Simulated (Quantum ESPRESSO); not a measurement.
## Short convergence ladders for FePt (P4mm, 2 atoms in the cell)

```
CELL_PARAMETERS angstrom
      2.73360     0.00000     0.00000
      0.00000     2.73360     0.00000
      0.00000     0.00000     3.72855
ATOMIC_POSITIONS crystal
  Fe 0.00000 0.00000 0.01341
  Pt 0.50000 0.50000 0.50000
```
Moments meant for the start (each program seeds them in its own way; μB, in the order of the atoms Fe Pt): 3.0 0.0.

Base method: PBE, PSlibrary ultrasoft (PBE) pseudopotentials (plane waves; Quantum ESPRESSO 7.5).

Base settings: ecutwfc = 55 Ry; ecutrho = 550 Ry; occupations = smearing; smearing = gaussian; degauss = 0.0073499 Ry; nspin = 2; potentials = {Fe: Fe.pbe-n-rrkjus_psl.1.0.0.UPF, Pt: Pt.pbe-n-rrkjus_psl.1.0.0.UPF}; K_POINTS = automatic 6 6 4 0 0 0; conv_thr = 1e-11 Ry; mixing_beta = 0.3.

The count of work is k-points × plane waves × bands × iterations; it is no time. Core times come from one kind of shared machine, to one figure; runs under 30 s give none.

**The k-point mesh**

Only quantities that move along the ladder and can be compared are tabulated.

```csv
K_POINTS,free energy less the last step's (meV/atom),pressure (GPa),largest difference of a force vector from the last step's (eV/Å),net moment (μB/atom),count of work / last,core time / last (rough)
automatic 2 2 2 0 0 0,1003.31,12.53,0.067,1.750,0.038,0.2
automatic 3 3 2 0 0 0,16.81,7.50,0.018,1.940,0.032,–
automatic 3 3 3 0 0 0,-64.44,3.96,0.001,1.745,0.035,0.2
automatic 5 5 4 0 0 0,35.48,4.67,0.003,1.785,0.091,0.2
automatic 6 6 4 0 0 0,-10.27,2.05,0.001,1.655,0.13,0.3
automatic 7 7 5 0 0 0,9.87,3.04,0.001,1.665,0.13,0.2
automatic 14 14 10 0 0 0,0.00,2.63,0.000,1.655,1.0,1
```

Coarsest K_POINTS that holds the forces within 0.01 eV/Å of the last step, with all finer ones: automatic 3 3 3 0 0 0, at 0.035 of the last step's count of work and about 0.2 of the last step's time; the step before is off by 0.018 eV/Å.

Coarsest K_POINTS that holds the net moment within 0.05 μB/atom of the last step, with all finer ones: automatic 6 6 4 0 0 0, at 0.13 of the last step's count of work and about 0.3 of the last step's time; the step before is off by 0.13 μB/atom.

Coarsest K_POINTS that holds the pressure within 1 GPa of the last step, with all finer ones: automatic 6 6 4 0 0 0, at 0.13 of the last step's count of work and about 0.3 of the last step's time; the step before is off by 2.0 GPa.

**The k-point mesh at a smearing width of 0.05 eV**

In this ladder: degauss = 0.0036749 Ry.

The second cell is the first with its lattice scaled by 0.98.

Only quantities that move along the ladder and can be compared are tabulated.

```csv
K_POINTS,free energy less the last step's (meV/atom),energy of the compressed cell less the first (meV/atom),pressure (GPa),largest difference of a force vector from the last step's (eV/Å),net moment (μB/atom),count of work / last,core time / last (rough)
automatic 4 4 3 0 0 0,-21.05,51.18,2.51,0.052,1.665,0.040,0.2
automatic 6 6 5 0 0 0,-4.78,44.21,1.70,0.005,1.625,0.100,0.2
automatic 9 9 7 0 0 0,1.49,51.68,2.78,0.010,1.650,0.20,0.3
automatic 13 13 10 0 0 0,-0.29,50.10,2.41,0.001,1.650,0.53,0.6
automatic 16 16 12 0 0 0,0.00,51.51,2.61,0.000,1.655,1.0,1
```

Coarsest K_POINTS that holds the net moment within 0.02 μB/atom of the last step, with all finer ones: automatic 9 9 7 0 0 0, at 0.20 of the last step's count of work and about 0.3 of the last step's time; the step before is off by 0.030 μB/atom.

Coarsest K_POINTS that holds the free energy within 2 meV/atom of the last step, with all finer ones: automatic 9 9 7 0 0 0, at 0.20 of the last step's count of work and about 0.3 of the last step's time; the step before is off by 4.8 meV/atom.

Coarsest K_POINTS that holds the forces within 0.02 eV/Å of the last step, with all finer ones: automatic 6 6 5 0 0 0, at 0.100 of the last step's count of work and about 0.2 of the last step's time; the step before is off by 0.052 eV/Å.

**The SCF threshold**

The mesh stays at the base's, so the ladder's end is converged at best in this setting alone.

Only quantities that move along the ladder and can be compared are tabulated.

| conv_thr | free energy less the last step's (meV/atom) | largest difference of a force vector from the last step's (eV/Å) | net moment (μB/atom) | count of work / last |
|---|---|---|---|---|
| 0.0073 Ry | 2.41 | 0.020 | 1.640 | 0.33 |
| 7.3e-05 Ry | 0.05 | 0.011 | 1.655 | 0.43 |
| 7.3e-07 Ry | 0.00 | 0.002 | 1.655 | 0.52 |
| 1e-11 Ry | 0.00 | 0.000 | 1.655 | 0.86 |
| 7.3e-14 Ry | 0.00 | 0.000 | 1.655 | 1.0 |

Coarsest conv_thr that holds the forces within 0.01 eV/Å of the last step, with all finer ones: 7.3e-07 Ry; the step before is off by 0.011 eV/Å.

Coarsest conv_thr that holds the free energy within 2 meV/atom of the last step, with all finer ones: 7.3e-05 Ry, at 0.43 of the last step's count of work; the step before is off by 2.4 meV/atom.

Coarsest conv_thr that holds the net moment within 0.01 μB/atom of the last step, with all finer ones: 7.3e-05 Ry, at 0.43 of the last step's count of work; the step before is off by 0.015 μB/atom.

On the base run: the starting cell has typed, rounded lattice constants, without a prior relaxation at this level. Its lattice was rescaled by up to half a per cent. One atom was moved a little off its site on purpose. The magnetic order is the one reached from the typed start; others were not searched systematically. Without a gap this mesh is coarse (it stands for a supercell whose shortest vector is 15 Å).
